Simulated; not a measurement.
# A short convergence ladder for Ru (Fm-3m, 1 atom in the cell)

```
Ru
1.0
    0.00000     1.90138     1.90138
    1.90138     0.00000     1.90138
    1.90138     1.90138     0.00000
Ru
1
Cartesian
  0.00000   0.00000   0.00000
```

Base method: LDA (PW92), default PAW files made with PBE (plane waves).

Base settings: basis.ecutwfc = 420 eV; kpoints.mp_grid.grid = 15 15 15; hamiltonian.xc = lda; hamiltonian.pseudopotentials = {kind: paw} (the program's default PAW files); scf.occupations.method = fermi_dirac; scf.occupations.width = 0.1 eV.

Core times come from one kind of shared machine, to one figure; runs under 30 s give none.

**The q mesh of the phonons**

In this ladder: kpoints.mp_grid.grid = 12 12 12; phonons.method = dfpt.

Only quantities that move along the ladder and can be compared are tabulated.

Thermal sums run over frequencies interpolated from this q mesh.

| phonons.qmesh | zero-point energy (meV/atom) | vibrational free energy at 300 K (meV/atom) | core time / last (rough) |
|---|---|---|---|
| 2 2 2 | 24.12 | -37.46 | – |
| 3 3 3 | 30.96 | -17.50 | 0.1 |
| 4 4 4 | 30.40 | -17.93 | 0.2 |
| 6 6 6 | 30.18 | -18.68 | 1 |

Coarsest phonons.qmesh that holds the zero-point energy within 0.5 meV/atom of the last step, with all finer ones: 4 4 4, at about 0.2 of the last step's time; the step before is off by 0.78 meV/atom.

State of the vibrational free energy at 300 K at the end of the ladder: still drifting one way, by 1.2 meV/atom over the last two steps, so the last step is no safe reference.

This is fcc ruthenium, a hypothetical bulk phase here; the stable phase of ruthenium is hcp, so these phonon values are not those of the ordinary metal.

On the base run: the starting cell comes from a database of computed structures (which also holds hypothetical and non-ambient phases and stackings), without a prior relaxation at this level. Its lattice was rescaled by up to half a per cent. Spin polarisation is off. In the base run, with a pressure of about -14 GPa the cell is away from its equilibrium volume at this level.

Keys are those of the program.
